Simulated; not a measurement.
## monolayer 1H WS2: the defect W vacancy

These are PBE, PAW (plane waves to 420 eV) values and carry that method's errors. Cell: 48 sites, 4×4×1 repeats of a cell of 3 atoms; final energies on a 3×3×1 Γ-centred mesh. Site at the start: the W site. Finite-size and sampling errors can reach tenths of an eV here.  Spin–orbit coupling is left out, which matters for these heavy elements. Each state is the lowest found from its start.

Formation energies E_f are those of the neutral cell. Chemical conditions: S-rich (Δμ(W) = -2.52 eV; only phases computed here count, gases as isolated molecules at 0 K); W-rich (Δμ(W) = 0.00 eV; only phases computed here count, gases as isolated molecules at 0 K). Reference phases: W: bcc W.

```json
[
 {"charge": "0", "moment (μB)": "0.0", "largest move off a lattice site (Å)": "0.08", "E_f, S-rich (eV)": "4.05", "E_f, W-rich (eV)": "6.56", "above the lowest spin state (eV)": "0.00"},
 {"charge": "0", "moment (μB)": "not spin-polarised", "largest move off a lattice site (Å)": "0.07", "E_f, S-rich (eV)": "4.05", "E_f, W-rich (eV)": "6.56", "above the lowest spin state (eV)": "0.00"}
]
```

Starting moments that weren't kept: charge 0 began with 2 μB and ended with 0.0.

All states together cost roughly 2.5 core-hours.
